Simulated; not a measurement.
A geometry from early in the relaxation of CO on the (10-10) surface of alpha quartz (every outer O closed by H; a constructed slab, bottom: O), one in a cell of 28 Å², started at the site 'over H at depth 0.9 Å'.

Host crystal: alpha quartz, with a band gap (PBE, scalar-relativistic without spin-orbit coupling).

```xyz
29
Lattice="5.0211 0.0000 0.0000 0.0000 5.5095 0.0000 0.0000 0.0000 32.0000" Properties=species:S:1:pos:R:3 pbc="T T T"
O      3.6766     2.3933    10.6476
O      0.9476     0.9615    10.8405
Si     4.8802     1.8714    11.6532
O      0.6631     3.1059    12.3566
O      4.0082     1.0253    12.7342
O      2.7140     4.3718    13.4805
Si     1.2565     3.6999    13.7482
Si     3.8063    -0.0235    13.9571
O      0.2152     4.8083    14.3230
O      1.3933     2.5059    14.8454
O      3.2881     0.7154    15.3070
Si     2.3699     1.8747    15.9720
O      3.3397     3.0272    16.5767
O      1.4499     1.2548    17.1557
O      0.2742     4.4319    17.5567
Si     3.8715     3.7449    17.9303
Si     1.3098     0.0058    18.1873
O      2.7704     4.8404    18.4386
O      4.0951     2.6665    19.1199
O      0.6811     0.5486    19.5853
Si     4.9122     1.8203    20.2401
O      0.9893     2.6934    21.0814
O      3.6568     1.3608    21.2101
H      3.9343     2.9660     9.9124
H      1.8494     1.3383    10.8020
H      1.8993     2.3255    21.0637
H      3.8565     0.9588    22.0673
C      2.2742     1.7109    24.1203
O      1.5896     2.2921    24.8174
```

Model: 29-atom slab, 12.2 Å thick at the start with caps and adatoms under the adsorbate (thin: gaps and levels are the slab's own), 4x4x1 mesh, Fermi-Dirac 0.01 eV, dipole correction, one frame; no symmetry held; no spin, no spin-orbit, no U.

Task: Which of the free atoms feel forces over three tenths of the largest in PBE with D3(BJ) dispersion, and what are they? Held atoms (counted from 1): 1, 2, 3, 4, 5, 6, 7, 8, 9, 10, 11, 24, 25.

Result: 

| atom | Fx (eV/Å) | Fy | Fz |
|---|---|---|---|
| O29 | 0.14 | -0.12 | -0.18 |
| C28 | -0.12 | 0.11 | 0.17 |
